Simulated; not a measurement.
Electronic density of states of amorphous Si30N44Hf3, density 3.81 g/cm³, on a 2×2×2 Γ-centred mesh with a Gaussian width of 0.1 eV; energies count from the Fermi level, whose place inside the gap is arbitrary. Cell and mesh are small, so fine structure isn't converged. The numbers are results of PBE, scalar-relativistic without spin-orbit coupling (plane waves to 420 eV, PAW), not measurements. Sampling: a 2×2×2 Γ-centred mesh; Fermi-Dirac width 0.02 eV; no spin polarisation. At PBE the levels at the filled edge of the gap are localised (band-tail or defect states), and the nearest spread-out levels lie 2.2 eV apart at the zone centre.

It comes from a melt-quench run on a machine-learned potential (CHGNet), relaxed afterwards by DFT. N atoms were pushed apart under 1.9 Å during the dynamics, to hinder bonds among them. The hot cell started wider than the set density and was brought back towards it in steps. It is the lowest in DFT energy of 2 quenches. It is a model cell: composition and starting density were chosen by hand, and all elements were melted together. No dispersion term was used. Its density started from a set value of 3.81 and ended at 3.81 g/cm³. Cooling (nominally 450 K/ps over its main leg) ran many orders faster than in experiment, which tends to leave more defects and strain. Values belong to this one cell and scatter from quench to quench. The volume was held where the preparation left it and the shape relaxed, at a PBE pressure of 0.6 GPa. Stress components on the final sampling reach 0.6 GPa.

| E - EF (eV) | states/(eV atom) |
|---|---|
| -12.00 | 0.01 |
| -11.90 | 0.00 |
| -11.80 | 0.00 |
| -11.70 | 0.00 |
| -11.60 | 0.00 |
| -11.50 | 0.00 |
| -11.40 | 0.00 |
| -11.30 | 0.00 |
| -11.20 | 0.00 |
| -11.10 | 0.00 |
| -11.00 | 0.00 |
| -10.90 | 0.00 |
| -10.80 | 0.01 |
| -10.70 | 0.05 |
| -10.60 | 0.11 |
| -10.50 | 0.15 |
| -10.40 | 0.17 |
| -10.30 | 0.21 |
| -10.20 | 0.18 |
| -10.10 | 0.13 |
| -10.00 | 0.21 |
| -9.90 | 0.25 |
| -9.80 | 0.23 |
| -9.70 | 0.24 |
| -9.60 | 0.25 |
| -9.50 | 0.22 |
| -9.40 | 0.20 |
| -9.30 | 0.21 |
| -9.20 | 0.24 |
| -9.10 | 0.25 |
| -9.00 | 0.25 |
| -8.90 | 0.25 |
| -8.80 | 0.24 |
| -8.70 | 0.22 |
| -8.60 | 0.24 |
| -8.50 | 0.25 |
| -8.40 | 0.24 |
| -8.30 | 0.23 |
| -8.20 | 0.20 |
| -8.10 | 0.20 |
| -8.00 | 0.24 |
| -7.90 | 0.26 |
| -7.80 | 0.24 |
| -7.70 | 0.26 |
| -7.60 | 0.34 |
| -7.50 | 0.39 |
| -7.40 | 0.39 |
| -7.30 | 0.35 |
| -7.20 | 0.34 |
| -7.10 | 0.40 |
| -7.00 | 0.43 |
| -6.90 | 0.41 |
| -6.80 | 0.37 |
| -6.70 | 0.39 |
| -6.60 | 0.44 |
| -6.50 | 0.43 |
| -6.40 | 0.40 |
| -6.30 | 0.37 |
| -6.20 | 0.41 |
| -6.10 | 0.42 |
| -6.00 | 0.37 |
| -5.90 | 0.39 |
| -5.80 | 0.45 |
| -5.70 | 0.48 |
| -5.60 | 0.49 |
| -5.50 | 0.48 |
| -5.40 | 0.41 |
| -5.30 | 0.42 |
| -5.20 | 0.46 |
| -5.10 | 0.42 |
| -5.00 | 0.42 |
| -4.90 | 0.51 |
| -4.80 | 0.51 |
| -4.70 | 0.49 |
| -4.60 | 0.53 |
| -4.50 | 0.53 |
| -4.40 | 0.44 |
| -4.30 | 0.44 |
| -4.20 | 0.48 |
| -4.10 | 0.52 |
| -4.00 | 0.47 |
| -3.90 | 0.47 |
| -3.80 | 0.46 |
| -3.70 | 0.45 |
| -3.60 | 0.44 |
| -3.50 | 0.46 |
| -3.40 | 0.48 |
| -3.30 | 0.49 |
| -3.20 | 0.48 |
| -3.10 | 0.44 |
| -3.00 | 0.45 |
| -2.90 | 0.47 |
| -2.80 | 0.46 |
| -2.70 | 0.45 |
| -2.60 | 0.46 |
| -2.50 | 0.46 |
| -2.40 | 0.40 |
| -2.30 | 0.40 |
| -2.20 | 0.43 |
| -2.10 | 0.44 |
| -2.00 | 0.47 |
| -1.90 | 0.44 |
| -1.80 | 0.40 |
| -1.70 | 0.34 |
| -1.60 | 0.29 |
| -1.50 | 0.26 |
| -1.40 | 0.27 |
| -1.30 | 0.23 |
| -1.20 | 0.14 |
| -1.10 | 0.10 |
| -1.00 | 0.12 |
| -0.90 | 0.05 |
| -0.80 | 0.00 |
| -0.70 | 0.00 |
| -0.60 | 0.00 |
| -0.50 | 0.00 |
| -0.40 | 0.00 |
| -0.30 | 0.00 |
| -0.20 | 0.00 |
| -0.10 | 0.00 |
| 0.00 | 0.00 |
| 0.10 | 0.00 |
| 0.20 | 0.00 |
| 0.30 | 0.00 |
| 0.40 | 0.00 |
| 0.50 | 0.00 |
| 0.60 | 0.00 |
| 0.70 | 0.00 |
| 0.80 | 0.00 |
| 0.90 | 0.02 |
| 1.00 | 0.09 |
| 1.10 | 0.11 |
| 1.20 | 0.03 |
| 1.30 | 0.00 |
| 1.40 | 0.04 |
| 1.50 | 0.12 |
| 1.60 | 0.12 |
| 1.70 | 0.14 |
| 1.80 | 0.11 |
| 1.90 | 0.09 |
| 2.00 | 0.16 |
| 2.10 | 0.21 |
| 2.20 | 0.23 |
| 2.30 | 0.23 |
| 2.40 | 0.23 |
| 2.50 | 0.25 |
| 2.60 | 0.27 |
| 2.70 | 0.27 |
| 2.80 | 0.23 |
| 2.90 | 0.24 |
| 3.00 | 0.27 |
| 3.10 | 0.25 |
| 3.20 | 0.22 |
| 3.30 | 0.25 |
| 3.40 | 0.26 |
| 3.50 | 0.28 |
| 3.60 | 0.31 |
| 3.70 | 0.33 |
| 3.80 | 0.36 |
| 3.90 | 0.37 |
| 4.00 | 0.37 |
| 4.10 | 0.39 |
| 4.20 | 0.41 |
| 4.30 | 0.43 |
| 4.40 | 0.39 |

The level gap on this mesh is 1.91 eV; the broadening fills part of it in the curve.
